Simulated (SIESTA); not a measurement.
## Input and output of a self-consistent single point for Li (P6_3/mmc, 4 atoms in the cell) (SIESTA)

Computed with GGA PBE, numerical atomic orbitals DZP, PseudoDojo PBE standard norm-conserving potentials (rewritten from UPF to PSML) run with SIESTA.

Input as run:

```
# files in the folder: Li.psml (PseudoDojo PBE standard)
SystemName  Li
SystemLabel Li

NumberOfAtoms                4
NumberOfSpecies              1
%block ChemicalSpeciesLabel
  1 3 Li
%endblock ChemicalSpeciesLabel
LatticeConstant              1.0 Ang
%block LatticeVectors
     3.085975000    0.000000000    0.000000000
    -1.542987000    2.672533000    0.000000000
     0.000000000    0.000000000   10.389886000
%endblock LatticeVectors
AtomicCoordinatesFormat      Fractional
%block AtomicCoordinatesAndAtomicSpecies
     0.000000000    0.000000000    0.000000000  1
     0.000000000    0.000000000    0.500000000  1
     0.333333000    0.666667000    0.250000000  1
     0.666667000    0.333333000    0.750000000  1
%endblock AtomicCoordinatesAndAtomicSpecies

XC.functional                GGA
XC.authors                   PBE
PAO.BasisSize                DZP
PAO.EnergyShift              0.01 Ry
PAO.Polarization.NonPerturbative true
MeshCutoff                   400 Ry
%block kgrid.MonkhorstPack
   16   0   0  0.0
    0  16   0  0.0
    0   0   5  0.0
%endblock kgrid.MonkhorstPack
OccupationFunction           FD
ElectronicTemperature        1160.45 K

MaxSCFIterations             150
SCF.Mixer.Method             Broyden
SCF.Mixer.Weight             0.25
SCF.Mixer.History            8
SCF.DM.Tolerance             1.0E-04
Diag.ParallelOverK           true
WriteForces                  true
```

Log, with long lists cut:

```
reinit: Reading from file input.fdf

reinit: System Name: Li
reinit: System Label: Li

coor:   Atomic-coordinates input format  =     Fractional

siesta: Atomic coordinates (Bohr) and species
siesta:      0.00000   0.00000   0.00000  1        1
siesta:      0.00000   0.00000   9.81702  1        2
siesta:     -0.00000   3.36691   4.90851  1        3
siesta:      2.91583   1.68345  14.72553  1        4

siesta: System type = bulk

initatomlists: Number of atoms, orbitals, and projectors:      4    24    32

siesta: ******************** Simulation parameters ****************************
redata: Spin configuration                          = none
redata: Time-Reversal Symmetry                      = T
redata: Number of Atomic Species                    =        1
redata: Mesh Cutoff                                 =   400.0000 Ry
redata: Net charge of the system                    =     0.0000 |e|
redata: Min. number of SCF Iter                     =        0
redata: Max. number of SCF Iter                     =      150
redata: SCF convergence failure will abort job
redata: SCF mix quantity                            = Hamiltonian
redata: Mix DM or H after convergence               =   F
redata: Recompute H after scf cycle                 =   F
redata: Mix DM in first SCF step                    =   T
redata: No kicks to SCF
redata: DM Mixing Weight for Kicks                  =     0.5000
redata: Require Harris convergence for SCF          =   F
redata: Harris energy tolerance for SCF             =     0.000100 eV
redata: Require DM convergence for SCF              =   T
redata: DM tolerance for SCF                        =     0.000100
redata: Require EDM convergence for SCF             =   F
redata: EDM tolerance for SCF                       =     0.001000 eV
redata: Require H convergence for SCF               =   T
redata: Hamiltonian tolerance for SCF               =     0.001000 eV
redata: Require (free) Energy convergence for SCF   =   F
redata: (free) Energy tolerance for SCF             =     0.000100 eV
redata: Using DFT-D3 dispersion                     =   F
redata: Using Saved Data (generic)                  =   F
redata: Method of Calculation                       = Diagonalization
redata: Electronic Temperature                      =  1160.4500 K
redata: Number of TDED substeps                     =        3
redata: Dynamics option                             = Single-point calculation
redata: Save all siesta data in one NC              =   F
redata: ***********************************************************************

%block SCF.Mixers
  Broyden
%endblock SCF.Mixers

%block SCF.Mixer.Broyden
  # Mixing method
  method broyden

  # Mixing options
  weight 0.2500
  weight.linear 0.2500
  weight.prime 0.2500
  history 8
%endblock SCF.Mixer.Broyden

DM_history_depth set to one: no extrapolation allowed by default for geometry relaxation
Size of DM history Fstack: 1
Total number of electrons:    12.000000
Total ionic charge:    12.000000

* ProcessorY, Blocksize:    1  25

* Orbital distribution balance (max,min):    24    24

k-point displ. along   1 input, could be:     0.00    0.50
k-point displ. along   2 input, could be:     0.00    0.50
 Kpoints in:          720 . Kpoints trimmed:          683

siesta: k-grid: Number of k-points = 683
siesta: k-points from Monkhorst-Pack grid
siesta: k-cutoff (effective) =    24.688 Ang
siesta: k-point supercell and displacements
siesta: k-grid:    16     0     0      0.000
siesta: k-grid:     0    16     0      0.000
siesta: k-grid:     0     0     5      0.000

diag: Algorithm                                     = D&C
diag: Parallel over k                               =   F
diag: Use parallel 2D distribution                  =   F
diag: Parallel block-size                           = 25
diag: Parallel distribution                         =     1 x     1
diag: Used triangular part                          = Lower
diag: Absolute tolerance                            =  0.100E-15
diag: Orthogonalization factor                      =  0.100E-05
diag: Memory factor                                 =  1.0000

superc: Internal auxiliary supercell:     9 x     9 x     3  =     243
superc: Number of atoms, orbitals, and projectors:    972   5832   7776

                        Single-point calculation

superc: Internal auxiliary supercell:     9 x     9 x     3  =     243
superc: Number of atoms, orbitals, and projectors:    972   5832   7776

outcell: Unit cell vectors (Ang):
        3.085975    0.000000    0.000000
       -1.542987    2.672533    0.000000
        0.000000    0.000000   10.389886

outcell: Cell vector modules (Ang)   :    3.085975    3.085975   10.389886
outcell: Cell angles (23,13,12) (deg):     90.0000     90.0000    120.0000
outcell: Cell volume (Ang**3)        :     85.6892
new_DM -- step:     1
Initializing Density Matrix...

Attempting to read DM from file... Failed...
DM filled with atomic data:

InitMesh: MESH = 36 x 36 x 128 = 165888
InitMesh: Mesh cutoff (required, used) =   400.000   419.469 Ry

stepf: Fermi-Dirac step function

        iscf     Eharris(eV)        E_KS(eV)     FreeEng(eV)     dDmax    Ef(eV) dHmax(eV)
   scf:    1     -776.418397     -783.376088     -783.436600  0.863355 -5.886150  0.401731
   scf:    2     -783.376907     -783.376499     -783.436966  0.002255 -5.889453  0.295326
   scf:    3     -783.377572     -783.377048     -783.437393  0.006123 -5.898494  0.005642
   scf:    4     -783.377052     -783.377050     -783.437393  0.000114 -5.898715  0.000189
   scf:    5     -783.377050     -783.377050     -783.437393  0.000013 -5.898745  0.000150

SCF Convergence by DM+H criterion
max |DM_out - DM_in|         :     0.0000126984
max |H_out - H_in|      (eV) :     0.0001501742
SCF cycle converged after 5 iterations

Using DM_out to compute the final energy and forces

siesta: E_KS(eV) =             -783.3770

siesta: E_KS - E_eggbox =      -783.3770

siesta: Atomic forces (eV/Ang):
     1    0.000000    0.000000   -0.000000
     2    0.000000   -0.000000   -0.000000
     3    0.000003   -0.000002    0.000000
     4   -0.000003    0.000002    0.000000
   Tot   -0.000000    0.000000   -0.000000
   Max    0.000003
   Res    0.000002    sqrt( Sum f_i^2 / 3N )
   Max    0.000003    constrained

Stress tensor Voigt[x,y,z,yz,xz,xy] (kbar):        2.44        2.53       10.97        0.00       -0.00        0.08
(Free)E + p*V (eV/cell)     -783.7216
Target enthalpy (eV/cell)     -783.4374

siesta: Program's energy decomposition (eV):
siesta: Ebs     =      -449.196283
siesta: Eions   =       719.083804
siesta: Ena     =        53.837345
siesta: Ekin    =       566.985452
siesta: Enl     =      -505.686901
siesta: Eso     =         0.000000
siesta: Edftu   =         0.000000
siesta: DEna    =         1.778414
siesta: DUscf   =         0.015899
siesta: DUext   =         0.000000
siesta: Ex      =      -171.217172
siesta: Ec      =       -10.006284
siesta: Exc     =      -181.223456
siesta: Eharris =      -783.377050
siesta: Etot    =      -783.377050
siesta: FreeEng =      -783.437393

siesta: Stress tensor (static) (eV/Ang**3):
siesta:     0.001521    0.000050    0.000000
siesta:     0.000050    0.001579    0.000000
siesta:    -0.000000    0.000000    0.006850

siesta: Cell volume =         85.689234 Ang**3

siesta: Pressure (static):
siesta:                Solid            Molecule  Units
siesta:          -0.00003613         -0.00003612  Ry/Bohr**3
siesta:          -0.00331685         -0.00331683  eV/Ang**3
siesta:          -5.31418134         -5.31414038  kBar
```

The run converged in 5 iterations.

The starting cell comes from a database of computed structures (which also holds hypothetical and non-ambient phases and stackings), without a prior relaxation at this level. Its lattice was rescaled by a random factor within 2.5 % of one. Values carry the incompleteness of an atom-centred basis.
